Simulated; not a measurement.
**(GaN)11/(InN)1 zinc blende (001) superlattice on GaN (GaN and InN held in this type, which need not be the stable form)**

A (001) superlattice of 11 double layers of GaN and 1 of InN (both in the zinc blende type), in-plane lattice that of GaN; the cell holds Ga11N12In1 (GaN and InN held in this type, which need not be the stable form).

Calculation: PBE (plane waves to 420 eV, PAW). Scalar-relativistic, without spin–orbit coupling; PBE gaps are too small against experiment. Its k-point mesh 10×10×1, Fermi–Dirac width 0.01 eV.

- period = 27.82 Å
- in-plane lattice vector = 3.216 Å
- strain of bulk InN held on this lattice, in plane and along the normal = -9.91 %, then +11.13 %
- PBE gap of the superlattice over the mesh and listed points off it = 1.14 eV

```xyz
24
Lattice="3.2163 0.0000 0.0000 0.0000 3.2163 0.0000 0.0000 0.0000 27.8218" Properties=species:S:1:pos:R:3 pbc="T T T"
Ga     0.0000     0.0000     0.0421
N      1.6082     0.0000     1.1819
Ga     1.6082     1.6082     2.3188
N      0.0000     1.6082     3.4560
Ga     0.0000     0.0000     4.5928
N      1.6082     0.0000     5.7299
Ga     1.6082     1.6082     6.8668
N      0.0000     1.6082     8.0038
Ga     0.0000     0.0000     9.1408
N      1.6082     0.0000    10.2777
Ga     1.6082     1.6082    11.4147
N      0.0000     1.6082    12.5517
Ga     0.0000     0.0000    13.6886
N      1.6082     0.0000    14.8256
Ga     1.6082     1.6082    15.9626
N      0.0000     1.6082    17.0995
Ga     0.0000     0.0000    18.2366
N      1.6082     0.0000    19.3734
Ga     1.6082     1.6082    20.5106
N      0.0000     1.6082    21.6475
Ga     0.0000     0.0000    22.7873
N      1.6082     0.0000    23.9107
In     1.6082     1.6082    25.3256
N      0.0000     1.6082    26.7405
```
